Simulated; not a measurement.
Structure of amorphous Zn48O30N12 (periodic cell): The frame is taken from the quench, at a set temperature of 300 K (mean kinetic temperature of the stretch 328 K), run with the CHGNet potential and a short-range wall. O and N atoms were pushed apart under 1.9 Å during the dynamics, to hinder bonds among them. The volume is set by the preparation, not predicted. It is a model cell: composition and starting density were chosen by hand, and all elements were melted together. Levels lie close to the Fermi energy in this frame, and no moments were tried. The stretch lasted under a few ps.

```yaml
crystal:
  lattice:
    - [10.64995, 0.00000, 0.00000]
    - [0.00000, 10.64995, 0.00000]
    - [0.00000, 0.00000, 10.64995]
  atoms:
    - { symbol: Zn, position: [0.72794, 0.00052, 0.28676] }
    - { symbol: Zn, position: [0.30198, 0.42613, 0.90516] }
    - { symbol: Zn, position: [0.24673, 0.79609, 0.00915] }
    - { symbol: Zn, position: [0.84002, 0.72584, 0.22124] }
    - { symbol: Zn, position: [0.75422, 0.24011, 0.76605] }
    - { symbol: Zn, position: [0.70864, 0.26663, 0.10642] }
    - { symbol: Zn, position: [0.43771, 0.65668, 0.83490] }
    - { symbol: Zn, position: [0.96808, 0.47437, 0.79337] }
    - { symbol: Zn, position: [0.71078, 0.73256, 0.48219] }
    - { symbol: Zn, position: [0.80443, 0.70682, 0.75023] }
    - { symbol: Zn, position: [0.07372, 0.95357, 0.06284] }
    - { symbol: Zn, position: [0.73344, 0.54897, 0.02336] }
    - { symbol: Zn, position: [0.99640, 0.88036, 0.39420] }
    - { symbol: Zn, position: [0.06611, 0.81203, 0.69893] }
    - { symbol: Zn, position: [0.31008, 0.54551, 0.38762] }
    - { symbol: Zn, position: [0.62244, 0.51691, 0.31979] }
    - { symbol: Zn, position: [0.65528, 0.26082, 0.48445] }
    - { symbol: Zn, position: [0.53350, 0.40686, 0.87012] }
    - { symbol: Zn, position: [0.46204, 0.22185, 0.65438] }
    - { symbol: Zn, position: [0.29566, 0.30425, 0.16945] }
    - { symbol: Zn, position: [0.19729, 0.18565, 0.84286] }
    - { symbol: Zn, position: [0.78284, 0.44565, 0.59317] }
    - { symbol: Zn, position: [0.50765, 0.81616, 0.04275] }
    - { symbol: Zn, position: [0.28616, 0.77702, 0.52683] }
    - { symbol: Zn, position: [0.28721, 0.24827, 0.45392] }
    - { symbol: Zn, position: [0.18135, 0.62734, 0.80942] }
    - { symbol: Zn, position: [0.03159, 0.60662, 0.52599] }
    - { symbol: Zn, position: [0.88108, 0.41467, 0.29664] }
    - { symbol: Zn, position: [0.00043, 0.32577, 0.53040] }
    - { symbol: Zn, position: [0.53465, 0.95707, 0.52119] }
    - { symbol: Zn, position: [0.63331, 0.96218, 0.79223] }
    - { symbol: Zn, position: [0.47946, 0.80712, 0.29916] }
    - { symbol: Zn, position: [0.99438, 0.48604, 0.08841] }
    - { symbol: Zn, position: [0.42275, 0.54412, 0.12647] }
    - { symbol: Zn, position: [0.93214, 0.00822, 0.84380] }
    - { symbol: Zn, position: [0.94960, 0.73111, 0.99062] }
    - { symbol: Zn, position: [0.71959, 0.97633, 0.05431] }
    - { symbol: Zn, position: [0.25915, 0.97407, 0.32904] }
    - { symbol: Zn, position: [0.50501, 0.49825, 0.58977] }
    - { symbol: Zn, position: [0.99321, 0.21580, 0.03599] }
    - { symbol: Zn, position: [0.14378, 0.04743, 0.59999] }
    - { symbol: Zn, position: [0.10080, 0.16615, 0.30027] }
    - { symbol: Zn, position: [0.10588, 0.66240, 0.23282] }
    - { symbol: Zn, position: [0.25496, 0.42868, 0.65801] }
    - { symbol: Zn, position: [0.45204, 0.06742, 0.22712] }
    - { symbol: Zn, position: [0.79993, 0.00749, 0.58435] }
    - { symbol: Zn, position: [0.47974, 0.17339, 0.99092] }
    - { symbol: Zn, position: [0.36661, 0.94641, 0.78887] }
    - { symbol: O, position: [0.80791, 0.81502, 0.06727] }
    - { symbol: O, position: [0.66970, 0.29507, 0.93381] }
    - { symbol: O, position: [0.11212, 0.17980, 0.49179] }
    - { symbol: O, position: [0.57650, 0.02203, 0.95099] }
    - { symbol: O, position: [0.07941, 0.98901, 0.25773] }
    - { symbol: O, position: [0.70988, 0.42758, 0.18963] }
    - { symbol: O, position: [0.45874, 0.32265, 0.49966] }
    - { symbol: O, position: [0.27004, 0.23863, 0.67427] }
    - { symbol: O, position: [0.12234, 0.74165, 0.41747] }
    - { symbol: O, position: [0.13326, 0.45615, 0.51573] }
    - { symbol: O, position: [0.49242, 0.04661, 0.69198] }
    - { symbol: O, position: [0.98067, 0.94186, 0.57088] }
    - { symbol: O, position: [0.78290, 0.05981, 0.75749] }
    - { symbol: O, position: [0.68729, 0.07640, 0.46247] }
    - { symbol: O, position: [0.00048, 0.31623, 0.19606] }
    - { symbol: O, position: [0.94324, 0.58335, 0.26316] }
    - { symbol: O, position: [0.47388, 0.61808, 0.29770] }
    - { symbol: O, position: [0.89952, 0.59193, 0.64191] }
    - { symbol: O, position: [0.56521, 0.61530, 0.01077] }
    - { symbol: O, position: [0.23115, 0.50595, 0.21860] }
    - { symbol: O, position: [0.78678, 0.11065, 0.15297] }
    - { symbol: O, position: [0.92867, 0.82244, 0.82063] }
    - { symbol: O, position: [0.66807, 0.56194, 0.48903] }
    - { symbol: O, position: [0.82496, 0.34639, 0.44848] }
    - { symbol: O, position: [0.63199, 0.33055, 0.66129] }
    - { symbol: O, position: [0.23167, 0.91325, 0.66376] }
    - { symbol: O, position: [0.35680, 0.61014, 0.54394] }
    - { symbol: O, position: [0.90902, 0.32297, 0.69229] }
    - { symbol: O, position: [0.81497, 0.83935, 0.36264] }
    - { symbol: O, position: [0.14699, 0.44527, 0.80582] }
    - { symbol: N, position: [0.06126, 0.08804, 0.93728] }
    - { symbol: N, position: [0.30692, 0.16111, 0.29188] }
    - { symbol: N, position: [0.09614, 0.78060, 0.09594] }
    - { symbol: N, position: [0.89200, 0.54314, 0.95266] }
    - { symbol: N, position: [0.67005, 0.85612, 0.59132] }
    - { symbol: N, position: [0.65046, 0.78731, 0.72257] }
    - { symbol: N, position: [0.42451, 0.36283, 0.04691] }
    - { symbol: N, position: [0.39474, 0.81546, 0.90475] }
    - { symbol: N, position: [0.56458, 0.92315, 0.19502] }
    - { symbol: N, position: [0.31175, 0.25173, 0.98369] }
    - { symbol: N, position: [0.38276, 0.89739, 0.42423] }
    - { symbol: N, position: [0.40614, 0.49045, 0.76081] }
```

The numbers are results of PBE, scalar-relativistic without spin-orbit coupling (plane waves to 420 eV, PAW), not measurements. Sampling: the zone centre alone; Fermi-Dirac width 0.02 eV; no spin polarisation. One k-point is coarse where levels lie close to the Fermi energy, as here: forces can move by some tenths of an eV/Å on a denser mesh.

Question: What static pressure (without the ions' kinetic part) does the frame have on this sampling and cutoff?

Answer: 0.94 GPa

Question: Which atoms bear the largest forces, and how large is the r.m.s. force component?

Answer: N83 (2.28 eV/Å along [0.02, -0.14, 0.99]), N84 (1.85 eV/Å along [-0.75, 0.60, -0.29]), O62 (1.72 eV/Å along [-0.40, 0.60, -0.69]), O51 (1.70 eV/Å along [-0.23, 0.45, -0.87]), O63 (1.69 eV/Å along [0.38, -0.48, -0.79]), N86 (1.66 eV/Å along [-0.70, -0.23, 0.68]), Zn40 (1.66 eV/Å along [-0.19, 0.30, 0.94]), Zn43 (1.60 eV/Å along [0.80, -0.02, 0.60]). The r.m.s. component is 0.61 eV/Å.
